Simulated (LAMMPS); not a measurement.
Size series of Ge (diamond structure), shape wire (periodic along its axis, atoms counted per cell; diameters 12, 20 and 30 Å down the table), heated in steps at 1.8e+12 K/s, fast enough to overshoot.

Computed with classical MD, pair style tersoff, file SiCGe.tersoff (SiCGe.tersoff-Si(D)-Ge), run in LAMMPS. The melting temperatures lie far above that of real bulk germanium: besides the fast heating, this potential itself melts too high.

```
atoms           melting temperature
-----  ----------------------------
125                               -
365    about 2160 K (steps of 36 K)
885    about 2420 K (steps of 36 K)
```

Caution (row 125): the potential energy dips on heating as the particle rearranges, so no melting point is read from it.
